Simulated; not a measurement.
A structure of InTe on CdI2 (CdI2 octahedral (1T); the planes next to the gap being I below and Te above; InTe a predicted or substrate-bound sheet, here free; layers strained to one cell) off equilibrium:

```xyz
7
Lattice="4.2465 0.0000 0.0000 -2.1232 3.6776 0.0000 0.0000 0.0000 30.1200" Properties=species:S:1:pos:R:3 pbc="T T T"
I      2.1232     1.2259     9.0000
Cd     0.0000     0.0000    10.7200
I      0.0000     2.4517    12.4400
Te     2.1232     1.2259    15.5400
In     0.0000     2.4517    16.9200
In     0.0000     2.4517    19.7400
Te     2.1232     1.2259    21.1200
```

Method: PBE (plane waves to 420 eV, PAW). No spin–orbit coupling. Its k-point mesh 9×9×1, Fermi–Dirac width 0.01 eV. A dipole correction is on.

### Question
What forces act on the atoms (eV/Å, in the order given)?

### Answer
```
atom     Fx     Fy      Fz
----  -----  -----  ------
I1    0.000  0.000  -0.171
Cd2   0.000  0.000  -0.037
I3    0.000  0.000  -0.072
Te4   0.000  0.000  -0.248
In5   0.000  0.000   0.535
In6   0.000  0.000  -0.460
Te7   0.000  0.000   0.452
```
